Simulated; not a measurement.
What Ir on a Ge site, symmetric start does to Ge

Consider a 16-atom supercell of Ge in the diamond structure (space group Fd-3m, No. 227; a = 5.762 Å) at its relaxed geometry.

Modification: a neutral Ir on a Ge site, symmetric start, atoms relaxed at fixed cell.

The values are results of PBE/PAW, spin-orbit coupling left out, not measurements. Settings: 5×5×5 k-points, 0.05 eV Fermi–Dirac smearing.

| quantity | base | changed | shift |
|---|---|---|---|
| largest displacement of a host atom from its site in the perfect cell | – | 0.08 Å | – |
| mean distance from the defect site to its nearest host atoms | 2.49 Å | 2.41 Å | -0.08 Å |

Final structure:

```xyz
16
Lattice="0.0000 5.7617 5.7617 5.7617 0.0000 5.7617 5.7617 5.7617 0.0000" Properties=species:S:1:pos:R:3 pbc="T T T"
Ir     2.8808     2.8808     2.8808
Ge     5.7617     5.7617     2.8732
Ge     5.7617     2.8732     5.7617
Ge     8.6502     5.7617     5.7617
Ge     2.8732     5.7617     5.7617
Ge     5.7617     8.6502     5.7617
Ge     5.7617     5.7617     8.6502
Ge     8.6425     8.6425     8.6425
Ge     4.2734     4.2734     4.2734
Ge     7.2500     7.2500     4.2734
Ge     7.2500     4.2734     7.2500
Ge    10.0868     7.1983     7.1983
Ge     4.2734     7.2500     7.2500
Ge     7.1983    10.0868     7.1983
Ge     7.1983     7.1983    10.0868
Ge    10.0868    10.0868    10.0868
```

The cell is small, so the values are those of an ordered compound at a high defect concentration; dilute-limit values will differ. The defect started on the symmetric site and kept its symmetry, so it may sit on a saddle. The final runs are not spin-polarised. The defect cell is not spin-polarised.
